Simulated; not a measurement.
A 64-atom cell of Se on the S site in zinc-blende ZnS, charge 0, off equilibrium (a step of a relaxation). All values below come from PBE, PAW (plane waves to 420 eV). 2×2×2 shifted k-points, no spin polarisation. The relaxation began from host sites, with small random moves. Other starts of this defect can end lower.

```
64
Lattice="10.887 0.000 0.000 0.000 0.000 -10.887 0.000 10.887 0.000" Properties=species:S:1:pos:R:3 pbc="T T T"
Zn    -0.007    -0.006     0.001
Zn    -0.013     2.706    -2.666
Zn     2.735     2.751    -0.051
Zn     2.728    -0.006    -2.724
Se     1.304     4.075    -1.377
S      1.400     1.403    -4.100
S      4.073     1.375    -1.419
S      4.062     4.066    -4.136
Zn    -0.014     5.386    -0.008
Zn     0.001     8.162    -2.714
Zn     2.714     8.170    -0.001
Zn     2.677     5.417    -2.751
S      1.364     9.518    -1.362
S      1.359     6.791    -4.024
S      4.024     6.809    -1.374
S      4.091     9.528    -4.085
Zn     0.009     0.001    -5.443
Zn     0.008     2.725    -8.164
Zn     2.723     2.717    -5.451
Zn     2.728     0.005    -8.161
S      1.357     4.080    -6.812
S      1.404     1.401    -9.515
S      4.076     1.366    -6.808
S      4.135     4.076    -9.497
Zn    -0.007     5.439    -5.446
Zn     0.007     8.162    -8.170
Zn     2.715     8.161    -5.448
Zn     2.724     5.448    -8.158
S      1.367     9.533    -6.806
S      1.311     6.790    -9.556
S      4.082     6.800    -6.797
S      4.076     9.524    -9.531
Zn     5.442    -0.009     0.001
Zn     5.441     2.729    -2.717
Zn     8.167     2.731    -0.001
Zn     8.170    -0.006    -2.717
S      6.798     4.079    -1.356
S      6.809     1.357    -4.076
S      9.488     1.335    -1.399
S      9.537     4.047    -4.130
Zn     5.452     5.444    -0.004
Zn     5.439     8.158    -2.721
Zn     8.159     8.170     0.004
Zn     8.167     5.438    -2.728
S      6.800     9.521    -1.367
S      6.806     6.800    -4.090
S      9.470     6.821    -1.374
S      9.535     9.527    -4.080
Zn     5.442    -0.007    -5.438
Zn     5.435     2.720    -8.163
Zn     8.166     2.716    -5.451
Zn     8.174     0.000    -8.169
S      6.809     4.078    -6.798
S      6.808     1.364    -9.518
S      9.522     1.369    -6.803
S      9.527     4.131    -9.491
Zn     5.436     5.444    -5.447
Zn     5.450     8.171    -8.165
Zn     8.164     8.173    -5.449
Zn     8.169     5.436    -8.164
S      6.804     9.519    -6.809
S      6.813     6.804    -9.526
S      9.522     6.812    -6.808
S      9.526     9.518    -9.523
```

Question: Which atoms (counted from 1) feel the largest forces, and how much energy is released by the end of this relaxation?

Answer: 
```json
[
 {"atom": "Zn2", "Fx": "-0.61", "Fy": "-0.67", "Fz": "-1.06", "size (eV/Å)": "1.40"},
 {"atom": "Zn9", "Fx": "-0.70", "Fy": "0.95", "Fz": "0.46", "size (eV/Å)": "1.27"},
 {"atom": "Zn3", "Fx": "0.54", "Fy": "-0.42", "Fz": "0.63", "size (eV/Å)": "0.93"},
 {"atom": "Zn12", "Fx": "0.72", "Fy": "0.30", "Fz": "-0.30", "size (eV/Å)": "0.84"},
 {"atom": "S14", "Fx": "-0.16", "Fy": "0.21", "Fz": "-0.65", "size (eV/Å)": "0.70"}
]
```
Relaxation lowers the energy by 0.46 eV.
